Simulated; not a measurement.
Pb2TeSe (R-3m, No. 166, 4 atoms in the cell; start mp-1217291)

The numbers are results of dielectric-dependent PBEsol hybrid (plane waves, PAW), not measurements.

Run with plane-wave cutoff 460 eV, 6×6×6 k mesh, Fermi–Dirac smearing 0.01 eV, exact-exchange fraction 0.038 as found, scalar-relativistic PAW data made under PBE.

Cell (relaxed with PBEsol):

```
CELL_PARAMETERS angstrom
      2.21751     1.28028     7.23650
     -2.21751     1.28028     7.23650
      0.00000    -2.56056     7.23650
ATOMIC_POSITIONS crystal
  Te 0.50000 0.50000 0.50000
  Pb 0.74446 0.74446 0.74446
  Pb 0.25554 0.25554 0.25554
  Se 0.00000 0.00000 0.00000
```

For Pb2TeSe (R-3m, No. 166, 4 atoms in the cell; start mp-1217291), the band gap is 0.55 eV (on the SCF k mesh) and the direct gap at Γ is 0.61 eV.

Spin–orbit coupling is not included; with these elements it can move the gap by several tenths of an eV or more.

Static lattice: no zero-point or thermal effects.

The result took around 11 core-minutes (rough).

A start named mp-… is a Materials Project structure, which need not be a measured phase.

The program is a first-principles code.
